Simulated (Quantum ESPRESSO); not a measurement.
**Input and output of a self-consistent single point for TiTeS (P3m1, 3 atoms in the cell) (Quantum ESPRESSO)**

Level of theory: PBEsol, GBRV 1.5 ultrasoft (PBESOL) pseudopotentials (plane waves; Quantum ESPRESSO 7.5).

Input as run:

```fortran
&CONTROL
   calculation = 'scf',
   outdir = './work',
   pseudo_dir = './',
   tprnfor = .true.,
   tstress = .true.,
/
&SYSTEM
   ibrav = 4,
   A = 3.603500264,
   C = 6.525590000,
   nat = 3,
   ntyp = 3,
   ecutwfc = 50,
   ecutrho = 400,
   occupations = 'smearing',
   smearing = 'fd',
   degauss = 0.0073499,
/
&ELECTRONS
   conv_thr = 1e-10,
   mixing_beta = 0.7,
/
ATOMIC_SPECIES
Ti    47.8670  ti_pbesol_v1.4.uspp.F.UPF
Te   127.6000  te_pbesol_v1.uspp.F.UPF
S     32.0600  s_pbesol_v1.4.uspp.F.UPF
ATOMIC_POSITIONS {crystal}
Ti    0.333333333    0.666666667    0.033270000
Te    0.000000000    0.000000000    0.747010000
S     0.666666667    0.333333333    0.219720000
K_POINTS {automatic}
11 11 5  0 0 0
```

Log, with long lists cut:

```
     G-vector sticks info
     --------------------
     sticks:   dense  smooth     PW     G-vecs:    dense   smooth      PW
     Sum        1285     649    199                66979    23767    3841

     bravais-lattice index     =            4
     lattice parameter (alat)  =       6.8096  a.u.
     unit-cell volume          =     495.2177 (a.u.)^3
     number of atoms/cell      =            3
     number of atomic types    =            3
     number of electrons       =        24.00
     number of Kohn-Sham states=           16
     kinetic-energy cutoff     =      50.0000  Ry
     charge density cutoff     =     400.0000  Ry
     scf convergence threshold =      1.0E-10
     mixing beta               =       0.7000
     number of iterations used =            8  plain     mixing
     Exchange-correlation= SLA  PW   PSX  PSC
                           (   1   4  10   8   0   0   0)

     crystal axes: (cart. coord. in units of alat)
               a(1) = (   1.000000   0.000000   0.000000 )
               a(2) = (  -0.500000   0.866025   0.000000 )
               a(3) = (   0.000000   0.000000   1.810903 )

     reciprocal axes: (cart. coord. in units 2 pi/alat)
               b(1) = (  1.000000  0.577350 -0.000000 )
               b(2) = (  0.000000  1.154701  0.000000 )
               b(3) = (  0.000000 -0.000000  0.552211 )

     ./ti_pbesol_v1.4.uspp.F.UPF
     Pseudo is Ultrasoft + core correction, Zval = 12.0
     Using radial grid of  851 points,  6 beta functions with:
     Q(r) pseudized with  6 coefficients,  rinner =    1.000   1.000   1.000
                                                       1.000   1.000

     ./te_pbesol_v1.uspp.F.UPF
     Pseudo is Ultrasoft + core correction, Zval =  6.0
     Using radial grid of  891 points,  5 beta functions with:
     Q(r) pseudized with  6 coefficients,  rinner =    1.800   1.800   1.800
                                                       1.800   1.800

     ./s_pbesol_v1.4.uspp.F.UPF
     Pseudo is Ultrasoft + core correction, Zval =  6.0
     Using radial grid of  907 points,  6 beta functions with:
     Q(r) pseudized with  8 coefficients,  rinner =    1.300   1.300   1.300
                                                       1.300   1.300

     atomic species   valence    mass     pseudopotential
     Ti               12.00    47.86700     Ti( 1.00)
     Te                6.00   127.60000     Te( 1.00)
     S                 6.00    32.06000     S ( 1.00)

      6 Sym. Ops. (no inversion) found

   Cartesian axes

     site n.     atom                  positions (alat units)
         1        Ti     tau(   1) = (  -0.0000000   0.5773503   0.0602487  )
         2        Te     tau(   2) = (   0.0000000   0.0000000   1.3527628  )
         3        S      tau(   3) = (   0.5000000   0.2886751   0.3978916  )

     number of k points=    68  Fermi-Dirac smearing, width (Ry)=  0.0073
                       cart. coord. in units 2pi/alat
        k(    1) = (   0.0000000   0.0000000   0.0000000), wk =   0.0033058
        k(    2) = (   0.0000000   0.0000000   0.1104421), wk =   0.0066116
        k(    3) = (   0.0000000   0.0000000   0.2208843), wk =   0.0066116
   [... 65 lines left out ...]

     Dense  grid:    66979 G-vectors     FFT dimensions: (  45,  45,  80)

     Smooth grid:    23767 G-vectors     FFT dimensions: (  32,  32,  60)

     Initial potential from superposition of free atoms

     starting charge      22.9997, renormalised to      24.0000

     negative rho (up, down):  9.128E-04 0.000E+00

     Self-consistent Calculation

     iteration #  1     ecut=    50.00 Ry     beta= 0.70
     Davidson diagonalization with overlap
     ethr =  1.00E-02,  avg # of iterations =  2.0

     negative rho (up, down):  6.153E-04 0.000E+00

     total energy              =    -169.62263978 Ry
     estimated scf accuracy    <       0.35860705 Ry

     iteration #  2     ecut=    50.00 Ry     beta= 0.70
     Davidson diagonalization with overlap
     ethr =  1.49E-03,  avg # of iterations =  4.2

     negative rho (up, down):  7.414E-04 0.000E+00

     total energy              =    -169.52956618 Ry
     estimated scf accuracy    <       2.26586520 Ry

     iteration #  3     ecut=    50.00 Ry     beta= 0.70
     Davidson diagonalization with overlap
     ethr =  1.49E-03,  avg # of iterations =  4.4

     negative rho (up, down):  6.543E-04 0.000E+00

     total energy              =    -169.80238709 Ry
     estimated scf accuracy    <       0.07498521 Ry

   [... 9 blocks of this kind left out ...]

     iteration # 13     ecut=    50.00 Ry     beta= 0.70
     Davidson diagonalization with overlap
     ethr =  8.67E-12,  avg # of iterations =  4.3

     negative rho (up, down):  6.386E-04 0.000E+00

     total energy              =    -169.82228070 Ry
     estimated scf accuracy    <          1.4E-10 Ry

     iteration # 14     ecut=    50.00 Ry     beta= 0.70
     Davidson diagonalization with overlap
     ethr =  5.97E-13,  avg # of iterations =  3.6

     negative rho (up, down):  6.386E-04 0.000E+00

     End of self-consistent calculation

          k = 0.0000 0.0000 0.0000 (  2985 PWs)   bands (ev):

   -50.2125 -26.5579 -26.5579 -26.5277  -6.2700  -4.5219   2.0015   4.1629
     4.1629   6.2026   7.4921   7.4921   8.1771   8.1771   8.2915  10.6192

          k = 0.0000 0.0000 0.1104 (  2962 PWs)   bands (ev):

   -50.2125 -26.5579 -26.5579 -26.5277  -6.2367  -4.5936   2.2660   4.1662
     4.1662   5.6894   7.4893   7.4893   8.1465   8.1465   8.3809  10.6775

   [... 66 blocks of this kind left out ...]

     the Fermi energy is     7.2194 ev

!    total energy              =    -169.82228070 Ry
     estimated scf accuracy    <          5.4E-12 Ry
     smearing contrib. (-TS)   =      -0.00283181 Ry
     internal energy E=F+TS    =    -169.81944889 Ry

     The total energy is F=E-TS. E is the sum of the following terms:
     one-electron contribution =     -96.53393645 Ry
     hartree contribution      =      55.44188009 Ry
     xc contribution           =     -40.57492075 Ry
     ewald contribution        =     -88.15247178 Ry

     convergence has been achieved in  14 iterations

     negative rho (up, down):  6.386E-04 0.000E+00

     Forces acting on atoms (cartesian axes, Ry/au):

     atom    1 type  1   force =     0.00000000    0.00000000    0.00650293
     atom    2 type  2   force =     0.00000000    0.00000000   -0.00027686
     atom    3 type  3   force =     0.00000000    0.00000000   -0.00622607

     Total force =     0.009007     Total SCF correction =     0.000006

     negative rho (up, down):  6.386E-04 0.000E+00
          total   stress  (Ry/bohr**3)                   (kbar)     P=      -26.20
  -0.00022488   0.00000000   0.00000000          -33.08        0.00        0.00
   0.00000000  -0.00022488   0.00000000            0.00      -33.08        0.00
   0.00000000   0.00000000  -0.00008465            0.00        0.00      -12.45

   JOB DONE.
```

The run converged in 14 iterations.

The starting cell comes from a database of computed structures (which also holds hypothetical and non-ambient phases and stackings), without a prior relaxation at this level. Spin polarisation is off, so a magnetic state, if there is one, cannot be reached.

Cost on one core of a shared machine: roughly 2 min.
